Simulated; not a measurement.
## InP: uniaxial strain ε_zz = −2.00 %

The parent structure is InP in the zinc blende structure (space group F-43m, No. 216; a = 5.960 Å). Axes: x, y, z lie along the cube axes.

The change: the cell is compressed by 2.00 % along z with no lateral relaxation, atoms relaxed at fixed cell.

The values are results of PBE, no spin-orbit coupling, not measurements. Γ-centred 10×10×10 mesh, Fermi–Dirac width 0.05 eV.

| quantity | base | changed | shift |
|---|---|---|---|
| volume per atom | 26.46 Å³ | 25.93 Å³ | -0.53 Å³ |
| space group | F-43m (No. 216) | I-4m2 (No. 119) | – |
| shortest interatomic distance | 2.581 Å | 2.563 Å | -0.0171 Å |
| energy relative to the base (free energy F) | 0 meV/atom | +2.9 meV/atom | +2.9 meV/atom |
| pressure (mean of the normal stresses, compression positive) | 0.00 GPa | 1.25 GPa | +1.25 GPa |
| band gap | 0.44 eV | 0.49 eV | +0.05 eV |
| gap character | direct at Γ | direct at Γ | – |
| electron mass | 0.037 mₑ (at Γ) | 0.041 mₑ along z, 0.046 mₑ across (at Γ) | – |
| valence-band top at Γ (three highest levels, from the VBM) | 0.00, 0.00, 0.00 eV | 0.00, -0.09, -0.09 eV | – |
| valley order (the lowest conduction-band minima on the path, energy above the VBM, named in the base's zone) | Γ 0.44 eV; L along ⟨111⟩ 1.38 eV; X along ⟨100⟩ 1.85 eV | Γ 0.49 eV; L along [1-11] 1.37 eV; X along [001] 1.69 eV; X along [100] 1.79 eV | – |
| stress (xx, yy, zz, yz, xz, xy; compression positive) | – | (0.99, 0.99, 1.77, 0.00, 0.00, 0.00) GPa | – |

Final structure:

```xyz
2
Lattice="0.0000 2.9798 2.9202 2.9798 0.0000 2.9202 2.9798 2.9798 0.0000" Properties=species:S:1:pos:R:3 pbc="T T T"
In     0.0000     0.0000     0.0000
P      1.4899     1.4899     1.4601
```

Masses are band curvatures over ±0.01 Å⁻¹ around the edge. Stability against distortions was not tested. Labels are those of the standard path for the cell's own space group.
